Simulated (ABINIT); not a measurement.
## A self-consistent single point of In (I4/mmm, 1 atom in the cell) with ABINIT

Computed with PBE, norm-conserving pseudopotentials (PseudoDojo nc-sr-05 PBE standard) (plane waves; ABINIT).

Input as run:

```
# In, PseudoDojo nc-sr-05 PBE standard
pp_dirpath "./"
pseudos "In.upf"
acell 3*1.0
rprim
        -3.0800173674    3.0800173674    4.6911033749
         3.0800173674   -3.0800173674    4.6911033749
         3.0800173674    3.0800173674   -4.6911033749
natom 1
ntypat 1
znucl 49
typat 1
xred    0.0000000000    0.0000000000    0.0000000000
ecut 70 Ry
occopt 3
tsmear 0.1 eV
nband 12
kptopt 1
ngkpt 7 7 7
nshiftk 1
shiftk 0 0 0
nstep 60
tolvrs 1.0e-11
prtwf 0
prtden 0
prtvol 1
enunit 1
```

The program printed (abridged):

```
 Symmetries : space group I4/m m m (#139); Bravais tI (body-center tetrag.)

 -outvars: echo values of preprocessed input variables --------
            acell      1.0000000000E+00  1.0000000000E+00  1.0000000000E+00 Bohr
             ecut      3.50000000E+01 Hartree
           enunit           1
              ixc     -101130
         kptrlatt        7    0    0      0    7    0      0    0    7
          kptrlen      4.31202431E+01
            natom           1
            nband          12
            ngfft          36      36      36
             nkpt          40
            nstep          60
             nsym          16
           ntypat           1
           occopt           3
            rprim     -3.0800173674E+00  3.0800173674E+00  4.6911033749E+00
                       3.0800173674E+00 -3.0800173674E+00  4.6911033749E+00
                       3.0800173674E+00  3.0800173674E+00 -4.6911033749E+00
          spgroup         139
           tolvrs      1.00000000E-11
           tsmear      3.67493254E-03 Hartree
            typat      1
            znucl       49.00000

== DATASET  1 ==================================================================

 Real(R)+Recip(G) space primitive vectors, cartesian coordinates (Bohr,Bohr^-1):
 R(1)= -3.0800174  3.0800174  4.6911034  G(1)=  0.0000000  0.1623367  0.1065847
 R(2)=  3.0800174 -3.0800174  4.6911034  G(2)=  0.1623367  0.0000000  0.1065847
 R(3)=  3.0800174  3.0800174 -4.6911034  G(3)=  0.1623367  0.1623367  0.0000000
 Unit cell volume ucvol=  1.7800874E+02 bohr^3
 Angles (23,13,12)=  1.22480441E+02  1.22480441E+02  8.57548921E+01 degrees

 getcut: wavevector=  0.0000  0.0000  0.0000  ngfft=  36  36  36
         ecut(hartree)=     35.000   => boxcut(ratio)=   2.11310

12 -101130 2 -1 1964                          pspcod,pspxc,lmax,lloc,mmax
     nproj     2     2     2

   3.29247766E+02                                ecore*ucvol(ha*bohr**3)

_setup2: Arith. and geom. avg. npw (full set) are    1760.813    1760.800

--- !BeginCycle
solver: {iscf: 7, nstep: 60, nline: 4, wfoptalg: 0, }
tolerances: {tolvrs: 1.00E-11, }
...

     iter   Etot(hartree)      deltaE(h)  residm     vres2
 ETOT  1  -66.333578113692    -6.633E+01 7.951E-01 2.456E+00
 ETOT  2  -66.452073239105    -1.185E-01 2.060E-02 6.806E-01
 ETOT  3  -66.452131179273    -5.794E-05 3.253E-03 1.265E-01
 ETOT  4  -66.452157666663    -2.649E-05 1.425E-03 1.412E-02
 ETOT  5  -66.452159620203    -1.954E-06 1.070E-03 9.697E-05
 ETOT  6  -66.452159629809    -9.606E-09 1.767E-03 7.410E-06
 ETOT  7  -66.452159630942    -1.133E-09 1.254E-03 3.973E-08
 ETOT  8  -66.452159630949    -7.716E-12 1.296E-03 9.638E-10
 ETOT  9  -66.452159630949     7.105E-14 1.027E-03 3.395E-12

 At SCF step    9       vres2   =  3.39E-12 < tolvrs=  1.00E-11 =>converged.

 Cartesian components of stress tensor (hartree/bohr^3)
  sigma(1 1)= -3.48243540E-05  sigma(3 2)=  0.00000000E+00
  sigma(2 2)= -3.48243540E-05  sigma(3 1)=  0.00000000E+00
  sigma(3 3)= -5.37191096E-05  sigma(2 1)=  0.00000000E+00

 ----iterations are completed or convergence reached----

 reduced coordinates (array xred) for    1 atoms
       0.000000000000      0.000000000000      0.000000000000
 cartesian forces (eV/Angstrom) at end:
    1     -0.00000000000000    -0.00000000000000    -0.00000000000000
 frms,max,avg= 0.0000000E+00 0.0000000E+00   0.000E+00  0.000E+00  0.000E+00 e/A
 length scales=  1.000000000000  1.000000000000  1.000000000000 bohr
              =  0.529177208590  0.529177208590  0.529177208590 angstroms
 Fermi (or HOMO) energy (eV) =   6.41204   Average Vxc (eV)= -10.52312
 Eigenvalues (   eV  ) for nkpt=  40  k points:
 kpt#   1, nband= 12, wtk=  0.00292, kpt=  0.0000  0.0000  0.0000 (reduced coord)
  -8.18916   -8.07842   -8.07842   -7.99924   -7.90559   -2.94264   17.02332   17.02332
  17.18639   18.33815   20.42305   20.55415
 prteigrs : prtvol=0 or 1, do not print more k-points.

--- !EnergyTerms
comment             : Components of total free energy in Hartree
kinetic             :  4.18200034063172E+01
hartree             :  1.38120131274336E+01
xc                  : -2.00357348684539E+01
Ewald energy        : -4.33804758046980E+01
psp_core            :  1.84961573537868E+00
local_psp           : -4.57203198520511E+01
non_local_psp       : -1.47966141045941E+01
internal            : -6.64515123606677E+01
'-kT*entropy'       : -6.47270281523737E-04
total_energy        : -6.64521596309492E+01
total_energy_eV     : -1.80825522404376E+03
band_energy         : -2.64097082329194E+00
...

-Cartesian components of stress tensor (GPa)         [Pressure=  1.2099E+00 GPa]
- sigma(1 1)= -1.02456769E+00  sigma(3 2)=  0.00000000E+00
- sigma(2 2)= -1.02456769E+00  sigma(3 1)=  0.00000000E+00
- sigma(3 3)= -1.58047050E+00  sigma(2 1)=  0.00000000E+00

 Calculation completed.
```

The run converged in 9 iterations.

The starting cell has typed, rounded lattice constants, without a prior relaxation at this level. Its lattice was rescaled by up to half a per cent.

Cost on one core of a shared machine: roughly 50 s.
